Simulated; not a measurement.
**FeRh: isotropic strain +0.72 %**

Base system: FeRh in the CsCl type structure (space group Pm-3m, No. 221; a = 2.965 Å; ferromagnetic; relaxed with 0.1 eV smearing).

Now apply this change: the cell is scaled by 1.0072 in all directions, atoms relaxed at fixed cell.

Level of theory: PBEsol/PAW, no spin-orbit coupling. Γ-centred 19×19×19 mesh, Fermi–Dirac width 0.1 eV.

```json
[
 {"quantity": "shortest interatomic distance", "base": "2.568 Å", "changed": "2.586 Å", "shift": "+0.018 Å"},
 {"quantity": "energy relative to the base (free energy F)", "base": "0 meV/atom", "changed": "+4.1 meV/atom", "shift": "+4.1 meV/atom"},
 {"quantity": "pressure", "base": "0.0 GPa", "changed": "-4.5 GPa", "shift": "-4.5 GPa"},
 {"quantity": "band gap", "base": "zero", "changed": "zero", "shift": "–"},
 {"quantity": "magnetic state", "base": "ferromagnetic", "changed": "ferromagnetic", "shift": "–"},
 {"quantity": "largest site moment", "base": "3.14 μB", "changed": "3.17 μB", "shift": "+0.03 μB"}
]
```

Final structure:

```
CELL_PARAMETERS angstrom
      2.98651     0.00000     0.00000
      0.00000     2.98651     0.00000
      0.00000     0.00000     2.98651
ATOMIC_POSITIONS crystal
  Fe 0.00000 0.00000 0.00000
  Rh 0.50000 0.50000 0.50000
```

The magnetic state is the one reached from the starting moments; the real material's order can differ, and small cells can't hold many antiferromagnetic ones. Stability against distortions was not tested.
